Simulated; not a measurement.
The reference is AlAs in the zinc blende structure (space group F-43m, No. 216; a = 5.677 Å).

One thing is altered: Ga takes the place of Al on all its sites, then cell and atoms are relaxed.

Levels (PAW, earlier PAW set): r2SCAN (500 eV, no spin-orbit coupling); HSE06 (420 eV, no SOC).

The geometry is relaxed with r2SCAN.

r2SCAN band gap: 0.97 eV

Problem. How does going to HSE06 change the band gap?

Solution. The band gap rises by 0.40 eV (0.97 eV → 1.37 eV).

Single points use the geometry relaxed with r2SCAN. No phonon test of stability was made.
